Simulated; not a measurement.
Start from C in the diamond structure (space group Fd-3m, No. 227; a = 3.560 Å). Axes: x, y, z lie along the cube axes.

Level of theory: DFT with r2SCAN, PAW potentials and a 500 eV plane-wave cutoff, no SOC, earlier PAW set.

Base values:

| Property | Value |
|---|---|
| Shortest interatomic distance | 1.542 Å |

One thing is altered: a free-standing slab of 2 layers (4 atoms, 2 a layer) is cut normal to [110], with 15 Å of vacuum and the in-plane cell held at bulk while the atoms relax.

Problem. What happens to the excess energy per area of both faces and shortest interatomic distance?

Solution. The excess energy per area of both faces (slab less bulk energy over the cell's area) amounts to 5.6 J/m² (uncertain by up to 0.07 J/m²); the shortest interatomic distance shrinks by 0.237 Å (1.542 Å → 1.305 Å).

The slab does not stay diamond: it relaxes into a buckled, graphene-like sheet in which each atom has three neighbours. The excess energy is therefore that of this strained sheet against bulk diamond, not twice the surface energy of diamond (110).

Slab and bulk use different k-meshes, which limits the precision of the excess energy. Whether these cells are dynamically stable was not tested.
